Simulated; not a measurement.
```
CELL_PARAMETERS angstrom
      3.84506     0.00000     0.00000
     -1.92253     3.32992     0.00000
      0.00000     0.00000     6.30552
ATOMIC_POSITIONS crystal
  Zn 0.00000 0.00000 0.00030
  S  0.00000 0.00000 0.37470
  Zn 0.66667 0.33333 0.50030
  S  0.66667 0.33333 0.87470
```

Levels used, each named beside its values: PBE (plane waves to 420 eV, PAW); HSE06 (plane waves to 420 eV, PAW). Geometries and values that name no level are of the first. Scalar-relativistic, without spin–orbit coupling; PBE gaps are too small against experiment. Its k-point mesh 9×9×5, Fermi–Dirac width 0.01 eV. HSE06 ran on meshes of its own (6×6×3); its edges and gaps are taken over the mesh and over extra points off it, mostly where PBE has its edges.

Task: Which polytype is this, and how does it compare with the cubic form?

Result: ZnS 2H (hh), stacking AC, hexagonality 100 %, space group P6_3mc (in a form that need not be the stable one); +2.9 meV/atom against 3C, layer spacing over a = 0.8200 (ideal 0.8165), PBE gap 2.08 eV, HSE06 gap 3.29 eV.
